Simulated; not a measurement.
Given:

```
HgS
1.0
    0.00000     3.07307     3.07307
    3.07307     0.00000     3.07307
    3.07307     3.07307     0.00000
Hg S
1 1
Cartesian
  0.00000   0.00000   0.00000
  4.60960   4.60960   4.60960
```

No spin polarisation.

Level of theory: PBEsol, PAW, 420 eV (without spin-orbit coupling). k-mesh 10×10×10 (Γ-centred); smearing 0.05 eV (Fermi–Dirac).

**Question.** Predict the band gap, pressure and space group.

**Answer.** The band gap comes out as zero and the pressure is -5.8 GPa. The space group comes out as F-43m (No. 216).

Spin-orbit coupling, missing from the scalar runs, can matter with Hg. The cells carry an imposed strain or load. No phonon test of stability was made. The final runs are not spin-polarised. The cell was made from HgS in the zinc blende structure (space group F-43m, No. 216) by this change: isotropic strain +4.60 %. The zero or small gap of HgS can change with the level of theory.
